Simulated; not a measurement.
Related cells compared by their Bader charge of Si.

Cell A: Mo2SiN (P6₃/mmc), 8 atoms in the cell, a perfect crystal on lattice vectors that match the other cells'; this is a structure built by hand that this text hasn't matched to a measured one; spin state with PBE: run without spin, k-point mesh 12×12×3 on the run's own vectors.

Cell B: a slab of Mo2SiN (P6₃/mmc) cut along (0001), 16 atoms, hexagonal cell of 2.98 Å (7.7 Å²), symmetry P3m1, 24.1 Å thick under 16 Å of vacuum, in-plane vectors held at the crystal's; planes from bottom to top: (Si | Mo | N | Mo) × 4, its two faces unlike (dipole correction applied); all atoms within 0.5 Å of the crystal's sites, so no reconstruction; the host is a structure built by hand that this text hasn't matched to a measured one; spin state with PBE: run without spin, k-point mesh 12×12×1.
```yaml
crystal:
  lattice:
    - [2.98311, 0.00000, 0.00000]
    - [-1.49156, 2.58345, 0.00000]
    - [0.00000, 0.00000, 39.86367]
  atoms:
    - { symbol: Si, position: [0.33333, 0.66667, 0.36409] }
    - { symbol: Si, position: [0.66667, 0.33333, 0.19792] }
    - { symbol: Mo, position: [0.33333, 0.66667, 0.80170] }
    - { symbol: Mo, position: [0.66667, 0.33333, 0.31502] }
    - { symbol: Mo, position: [0.66667, 0.33333, 0.41331] }
    - { symbol: Mo, position: [0.33333, 0.66667, 0.25113] }
    - { symbol: N, position: [0.00000, 0.00000, 0.77159] }
    - { symbol: N, position: [0.00000, 0.00000, 0.28254] }
    - { symbol: Si, position: [0.33333, 0.66667, 0.68992] }
    - { symbol: Si, position: [0.66667, 0.33333, 0.52706] }
    - { symbol: Mo, position: [0.33333, 0.66667, 0.47815] }
    - { symbol: Mo, position: [0.66667, 0.33333, 0.64115] }
    - { symbol: Mo, position: [0.66667, 0.33333, 0.73802] }
    - { symbol: Mo, position: [0.33333, 0.66667, 0.57598] }
    - { symbol: N, position: [0.00000, 0.00000, 0.44562] }
    - { symbol: N, position: [0.00000, 0.00000, 0.60854] }
```

Computed with an electronic-structure code (plane waves, PAW), the program's default PAW set, cutoff 420 eV, 500 eV for r2SCAN. The structures are at rest with PBE, within the held lattices; other levels are single points on them. HSE06 runs on coarser k-point meshes. Some cells are metallic or hold partly filled levels, where a hybrid on a coarse mesh is less sure. Neutral cells; Fermi-Dirac smearing of at most 0.05 eV in the solids, energies taken to zero width. The lattices are those relaxed with PBE, so at other levels the solids can be strained, which adds to the spread. Cells are local rest points, mostly with their start's symmetry. The d electrons get no Hubbard U. Values are for these cell sizes. A dispersion term ran beside these levels; it doesn't touch the electrons. Electrons of density maxima off the nuclei are shared among the atoms. Mean over the atoms, with the range where they differ; positive means electrons lost.

Give the Bader charge of Si (e) at the level PBE, cell by cell.


```tsv
system	PBE
A	-0.31
B	-0.25 (-0.31 to -0.08)
```

With PBE the value of B exceeds that of A by 0.06 e.

And at the other levels?


| system | r2SCAN | HSE06 |
|---|---|---|
| A | -0.36 | -0.31 |
| B | -0.29 (-0.36 to -0.10) | -0.25 (-0.32 to -0.05) |

With r2SCAN the value of B exceeds that of A by 0.07 e. With HSE06 the value of B exceeds that of A by 0.06 e.

The program is an electronic-structure code.
